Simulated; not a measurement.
## Worked example: self-consistent single point of SrZn2N2 (I4/mcm, 10 atoms in the cell) in the unnamed code

Level of theory: PBE0, default PAW files made with PBE (plane waves; the unnamed code).

The input file:

Unnamed-code input:
```yaml
crystal:
  lattice:
    - [-3.32170400, 3.32170400, 3.75927800]
    - [3.32170400, -3.32170400, 3.75927800]
    - [3.32170400, 3.32170400, -3.75927800]
  atoms:
    - { symbol: Sr, position: [0.25000000, 0.25000000, 0.00000000] }
    - { symbol: Sr, position: [0.75000000, 0.75000000, 0.00000000] }
    - { symbol: Zn, position: [0.86693000, 0.36693000, 0.23386000] }
    - { symbol: Zn, position: [0.13307000, 0.63307000, 0.76614000] }
    - { symbol: Zn, position: [0.36693000, 0.13307000, 0.50000000] }
    - { symbol: Zn, position: [0.63307000, 0.86693000, 0.50000000] }
    - { symbol: N, position: [0.33459000, 0.83459000, 0.16918000] }
    - { symbol: N, position: [0.66541000, 0.16541000, 0.83082000] }
    - { symbol: N, position: [0.83459000, 0.66541000, 0.50000000] }
    - { symbol: N, position: [0.16541000, 0.33459000, 0.50000000] }
basis:
  ecutwfc: 30.9 Ry
kpoints:
  mp_grid: { grid: [3, 3, 3] }
hamiltonian:
  xc: pbe0
  pseudopotentials: { kind: paw }
scf:
  occupations: { method: fermi_dirac, width: 0.0037 Ry }
output:
  forces: true
  eigenvalues: true
  stress: true
```

Output, abridged:

```
WARN output.stress: scf.convergence.dr2_threshold = 1e-7 eV (the SCF's general default) is looser than the 1e-9 eV advised for a printed stress (1e-10 eV for …
WARN output.stress: scf.exx.energy_threshold = 1e-6 eV is looser than the 1e-7 eV advised for a stress under a hybrid functional (1e-8 eV for each atom of the …
WARN dft: RAYON_NUM_THREADS=1 ignored (pool sized by the plan → 1); use --threads N
Pseudopotentials: kind: paw
Pseudopotential: Sr, paw, valence charge 10
Pseudopotential: Zn, paw, valence charge 12
Pseudopotential: N, paw, valence charge 5
Crystal: 10 atoms, lattice volume = 165.915 Å³
Basis set: ecut = 420.4159175005146 eV, 3229 PW (Γ), exchange–correlation on 90×90×90 points (8 copies of the dense FFT grid, shifted against one another)
Bands: 54, of which v1, the nominal top of the filled ones, is band 44 counted from 1 (43 counted from 0)
Symmetry: 16 space group operations
Space group: I4/mcm (ITA 140), of the structure as read, at distance tolerance 5.5e-5 Å
k-points: 6 of 27
PAW frozen core: Sr, regenerated for the run's functional, and the local potential with it
PAW frozen core: Zn, regenerated for the run's functional, and the local potential with it
PAW frozen core: N, regenerated for the run's functional, and the local potential with it
Initial density: superposition of atomic densities (neutral atoms: chi_scale 0, normalization atom), corrected by the library's trained network
Initial wavefunctions: pseudopotential atomic-orbital guess
Eigensolver: davidson
Functional: x = pbe(κ = 0.804, μ = 0.2195149727645171), c = pbe(β = 0.06672455060314922), warm-up for x = 0.75 pbe(κ = 0.804, μ = 0.2195149727645171) + 0.25 exact, c = pbe(β = 0.06672455060314922)
   [... inner SCF lines left out ...]
SCF 1 converged in 8 iterations: F = -21901.770444 eV  dr2 = 3.21e-10
Functional: x = 0.75 pbe(κ = 0.804, μ = 0.2195149727645171) + 0.25 exact, c = pbe(β = 0.06672455060314922)
Exchange kernel: α = 0.2500, full range, Wigner–Seitz truncation, v(0) = 9421.3175 eV·Å³, q-mesh 3×3×3, nearest image of the exchange supercell L = 18.05 Å, …
SCF 2 stopped early in 7 iterations: F = -21906.033957 eV  dr2 = 8.08e-6
hybrid outer 1: dexx = +8.453e-2 eV, tail = 2.02e-4 eV
Exchange kernel: α = 0.2500, full range, Wigner–Seitz truncation, v(0) = 9421.3175 eV·Å³, q-mesh 3×3×3, nearest image of the exchange supercell L = 18.05 Å, …
SCF 3 converged in 7 iterations: F = -21906.032175 eV  dr2 = 2.25e-10
hybrid outer 2: dexx = +7.369e-6 eV, tail = 8.85e-8 eV, Δε = 7.52e-3 eV (about 1.90e-4 eV left of the loop's levels), ΔF = 2.43e-3 eV/Å (tail 7.71e-4)
Exchange kernel: α = 0.2500, full range, Wigner–Seitz truncation, v(0) = 9421.3175 eV·Å³, q-mesh 3×3×3, nearest image of the exchange supercell L = 18.05 Å, …
SCF 4 converged in 2 iterations: F = -21906.032175 eV  dr2 = 9.13e-10
hybrid outer 3: dexx = +2.539e-9 eV, tail = 4.04e-9 eV, Δε = 1.56e-4 eV (about 4.91e-5 eV left of the loop's levels), ΔF = 4.03e-5 eV/Å (tail 1.06e-4)
hybrid SCF converged: 3 outer / 16 inner (+8 warm-up), last move |dexx| = 2.54e-9 eV, tail = 4.04e-9 eV
Stability not checked (fock_operator)
Free energy (F): -21906.032175 eV
Frozen-core exchange: fock
Harris-Foulkes:  -21906.032175 eV  (|F-HF|=8.80e-10)
Internal energy: -21906.032175 eV  (E = F + TS)
E sigma→0 (E₀):  -21906.032175 eV
Fermi energy:    8.039339 eV
--- Per-component energies (eV) ---
  E_band       = -248.431497
  E_kinetic    = 1521.461295
  E_local      = -9722.761838  (includes V_loc(G=0)·N_el)
  E_nonlocal   = 3050.501576
  E_hartree    = 3857.432410
  E_xc         = -872.064421
  E_vxc        = -644.844086  (∫ρ·V_xc dr)
  E_exx        = -302.036972  (= α·E_x^exact, valence–valence)
  E_paw        = -13179.407344  (= ΣΔE_a)
  E_vpaw       = -1563.578614  (= ΣTr[D̂ρ^β])
  E_aug_tail   = -0.001130  (compensation charges beyond the density's cutoff)
  E_ewald      = -6260.676605
  E_core_change = 1.520853  (= ΣΔE_core)
  E_smearing   = -0.000000  (= −TS)
  E_closure    = 0.000000  (closes the sum)
  Σ components = -21906.032175   (vs F -21906.032175, Δ=0.00e0)
--- Forces (eV/Å), atoms counted from 1 ---
  atom   1  Sr    -0.00000000    -0.00000000     0.00000000
  atom   2  Sr    -0.00000000     0.00000000    -0.00000000
  atom   3  Zn     0.06890829     0.06890829     0.00000000
  atom   4  Zn    -0.06890829    -0.06890829     0.00000000
  atom   5  Zn    -0.06890829     0.06890829     0.00000000
  atom   6  Zn     0.06890829    -0.06890829    -0.00000000
  atom   7  N     -0.02253869    -0.02253869     0.00000000
  atom   8  N      0.02253869     0.02253869     0.00000000
  atom   9  N      0.02253869    -0.02253869     0.00000000
  atom  10  N     -0.02253869     0.02253869    -0.00000000
  max |Σ_I F_I| component: 5.90e-17 eV/Å
--- Stress (GPa, compression-positive) ---
       -5.091391       0.000000       0.000000
        0.000000      -5.091391      -0.000000
        0.000000       0.000000      -1.665557
  P = ⅓ Tr σ = -3.9494 GPa (-39.494 kbar)
  The stress holds the Pulay correction. Without it, at fixed plane waves, as pw.x and ABINIT print it: P = -4.2333 GPa
--- Band table (eV; the first three rows and the last of 6) ---
  k-point 0: bands = ["-30.7004", "-30.6692", "-11.7262", "-11.4285", "-11.4285", "-11.4122", "-11.4122", "-11.3284", "-8.6010", "-7.6038", "-7.6038", "-7.5312", "-2.0718", "-1.3396", "-1.3396", "-1.2360", "-0.9738", "-0.9628", "-0.9628", "-0.9492", [...]
  k-point 1: bands = ["-30.6990", "-30.6703", "-11.7641", "-11.5452", "-11.4191", "-11.4165", "-11.3708", "-11.3245", "-8.1776", "-7.9481", "-7.5264", "-7.5262", "-1.7270", "-1.4009", "-1.2997", "-1.1648", "-1.0722", "-1.0595", "-1.0238", "-0.9939", [...]
  k-point 2: bands = ["-30.6925", "-30.6769", "-11.6517", "-11.4775", "-11.4375", "-11.4323", "-11.4309", "-11.4240", "-8.2942", "-7.8666", "-7.5306", "-7.4439", "-1.8824", "-1.5395", "-1.2022", "-1.1394", "-1.0895", "-1.0618", "-0.9810", "-0.9407", [...]
  k-point 5: bands = ["-30.6977", "-30.6715", "-11.8172", "-11.5291", "-11.5175", "-11.3744", "-11.3737", "-11.3206", "-8.1029", "-7.8788", "-7.4713", "-7.4710", "-1.8871", "-1.5453", "-1.1816", "-1.1686", "-1.1075", "-1.0479", "-1.0045", "-0.9089", [...]
```

The run converged, with 24 iterations in all over 4 SCF loops.

The starting cell comes from a database of computed structures (which also holds hypothetical and non-ambient phases and stackings), without a prior relaxation at this level. Its lattice was rescaled by a random factor within 2.5 % of one. With a pressure of about -4 GPa the cell is away from its equilibrium volume at this level. The unnamed code's pressure includes its estimate of the finite-basis (Pulay) stress.

Cost on one core of a shared machine: roughly 2 min.
